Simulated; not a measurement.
**CaSe: response to strain**

Take CaSe in the rock salt structure (space group Fm-3m, No. 225) as the base.

```
CELL_PARAMETERS angstrom
      0.00000     2.97897     2.97897
      2.97897     0.00000     2.97897
      2.97897     2.97897     0.00000
ATOMIC_POSITIONS crystal
  Ca 0.00000 0.00000 0.00000
  Se 0.50000 0.50000 0.50000
```

Cartesian axes are those of the cell as printed.

Strains are applied to the cell and any free atomic positions relax; under biaxial strain the out-of-plane vector relaxes too.

All numbers come from an electronic-structure code, PBE, PAW, cutoff 420 eV, spin-orbit coupling left out.

```csv
"biaxial strain, plane normal [111], relaxed out of plane (%)",out-of-plane strain (%)
0,0.00
0.42,-0.30
0.83,-0.59
1.25,-0.89
1.67,-1.19
2.08,?
2.5,-1.79
```

Q: Fit ε⊥ = −νε + γε² (strains in %) to the rows shown and predict the withheld row.

A: Least squares on the printed values gives ν = 0.71 (the biaxial Poisson response) and γ = -0.003 (largest residual 0.00 %); this predicts -1.49 %, and the run gives -1.49 %, in agreement.

No phonon test of stability was made.
